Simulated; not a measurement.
**One system, several functionals: Li2S (antifluorite), {100} plane, cut in the gap of 1.43 Å between LiLi and S layers, slip along 1/2<110>**

Plane waves (420 eV; r2SCAN 500 eV), PAW. Every level runs on PBE's geometry and lattice, references too; where a level's own lattice differs, its energies carry a bias. One fault in a tilted cell, atoms relaxed along the normal alone, height held. The relaxation kept the symmetry of its start, so a lower minimum of less symmetry isn't excluded. Γ-centred 7×7×2 mesh, Fermi-Dirac smearing of 0.05 eV. Spin-orbit coupling is left out.

| level | highest fault energy of the shifts 1/6, 1/3, 1/2 and 2/3 (J/m²) | pressure of the bulk reference at PBE's lattice (GPa) | cost of a single point against PBEsol's (rough) |
|---|---|---|---|
| LDA | 0.85 | -2.9 | 1.0 |
| PBEsol | 0.88 | -1.1 | 1 |
| PBE | 0.92 | 0.0 | like PBEsol |
| r2SCAN | 0.96 | -0.3 | 2 |
